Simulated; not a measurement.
Base system: Y in the hcp (Mg type) structure (space group P6_3/mmc, No. 194; a = 3.656 Å, c = 5.679 Å). Axes: x lies along a and z along c of the hexagonal cell.

Computed with an electronic-structure code, PBE, PAW, cutoff 420 eV, scalar-relativistic without spin-orbit coupling, earlier PAW set.

Base values:

- Shortest interatomic distance = 3.538 Å

One thing is altered: a free-standing slab of 3 layers (3 atoms, 1 a layer) is cut normal to the z axis, with 15 Å of vacuum and the in-plane cell held at bulk.

Problem. How does this affect the excess energy per area of both faces and shortest interatomic distance?

Solution. The excess energy per area of both faces (slab less bulk energy over the cell's area: twice a surface energy) amounts to 1.98 J/m² (uncertain by up to 0.04 J/m²); the shortest interatomic distance falls by 0.056 Å, from 3.538 Å to 3.482 Å.

Slab and bulk use different k-meshes, which limits the precision of the excess energy. Stability against distortions was not tested. All final runs are without spin polarisation.
